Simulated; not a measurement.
The band gap in a series of structures.

Cell A: GaAs (zinc blende, F-43m), 2 atoms in the cell, k-point mesh 10×10×10 on the run's own vectors.
```xyz
2
Lattice="0.0000 2.8332 2.8332 2.8332 0.0000 2.8332 2.8332 2.8332 0.0000" Properties=species:S:1:pos:R:3 pbc="T T T"
Ga     0.0000     0.0000     0.0000
As     1.4166     1.4166     1.4166
```

Cell B: GaAs (wurtzite, P6₃mc), 4 atoms in the cell; this is a cell from a database of computed structures that this text hasn't matched to a measured one, k-point mesh 12×12×6 on the run's own vectors.
```xyz
4
Lattice="3.9936 0.0000 0.0000 -1.9968 3.4586 0.0000 0.0000 0.0000 6.5861" Properties=species:S:1:pos:R:3 pbc="T T T"
Ga     0.0000     2.3057     6.5860
Ga     1.9968     1.1529     3.2929
As     0.0000     2.3057     2.4633
As     1.9968     1.1529     5.7564
```

Cell C: GaAs (P6₃/mmc), 4 atoms in the cell; this is a structure built by hand that this text hasn't matched to a measured one, k-point mesh 12×12×6 on the run's own vectors.
```xyz
4
Lattice="4.2075 0.0000 0.0000 -2.1038 3.6438 0.0000 0.0000 0.0000 5.9297" Properties=species:S:1:pos:R:3 pbc="T T T"
Ga     0.0000     2.4292     1.4824
As     0.0000     2.4292     4.4473
Ga     2.1038     1.2146     4.4473
As     2.1038     1.2146     1.4824
```

Cell D: GaAs (rock salt, Fm-3m), 2 atoms in the cell; this is a structure built by hand that this text hasn't matched to a measured one, k-point mesh 12×12×12 on the run's own vectors.
```yaml
crystal:
  lattice:
    - [0.00000, 2.66545, 2.66545]
    - [2.66545, 0.00000, 2.66545]
    - [2.66545, 2.66545, 0.00000]
  atoms:
    - { symbol: Ga, position: [0.00000, 0.00000, 0.00000] }
    - { symbol: As, position: [0.50000, 0.50000, 0.50000] }
```

Computed with an electronic-structure code (plane waves, PAW), the program's default PAW set, cutoff 500 eV. The structures are at rest with r2SCAN. Neutral cells; Fermi-Dirac smearing of at most 0.05 eV in the solids, energies taken to zero width. The runs are scalar-relativistic, without spin-orbit coupling. A dispersion term ran beside these levels; it doesn't touch the electrons. Gaps are highest filled to lowest empty Kohn-Sham level on the run's k-point mesh, states of defects and surfaces included; edges off the mesh make the true gap smaller, and under 0.08 eV counts as none.

Problem. Give the band gap (eV) at the level r2SCAN, cell by cell.

Solution. 
```json
[
 {"system": "A", "r2SCAN": "0.96 (direct)"},
 {"system": "B", "r2SCAN": "0.97 (direct)"},
 {"system": "C", "r2SCAN": "none"},
 {"system": "D", "r2SCAN": "none"}
]
```

With r2SCAN the value is lowest for C and D and highest for B.

The program is a code for electronic structure.
